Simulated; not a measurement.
Consider Mg$_{2}$Sn (space group Fm-3m, No. 225; a = 6.8176 Å; relaxed with 0.1 eV smearing). Axes: x, y, z lie along the cube axes.

All numbers come from PBE (PAW; 420 eV plane waves; no spin-orbit coupling).

For the base:

```
Property   Result
--------  -------
Pressure  0.0 GPa
```

Modification: strain tensor (xx, yy, zz, yz, xz, xy) = (−0.43, +1.47, +0.23, −0.87, −0.17, −1.72) %; the atoms relax in the strained cell.

Problem. What does the calculation give for the pressure after the change?

Solution. The pressure (mean of the normal stresses, compression positive) goes from zero to -0.4 GPa.

Problem. How does this affect the largest internal atomic displacement?

Solution. The largest internal atomic displacement amounts to 0.022 Å.

Stability against distortions was not tested.
